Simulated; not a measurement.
Consider a (110) superlattice of 2 layers of C and 6 of BN (both in the zinc blende type), in-plane lattice that of C; the cell holds C4B6N6.

These are PBE (plane waves to 420 eV, PAW) values and carry that method's errors. Scalar-relativistic, without spin–orbit coupling; PBE gaps are too small against experiment. Its k-point mesh 9×7×3, Fermi–Dirac width 0.01 eV.

Predict its period and gap.


| Item | Value |
|---|---|
| period | 10.27 Å |
| in-plane lattice vector | 2.525 Å |
| strain of bulk BN held on this lattice, in plane and along the normal | -1.47 %, then +0.34 % |
| PBE gap of the superlattice over the mesh and listed points off it | 3.95 eV |
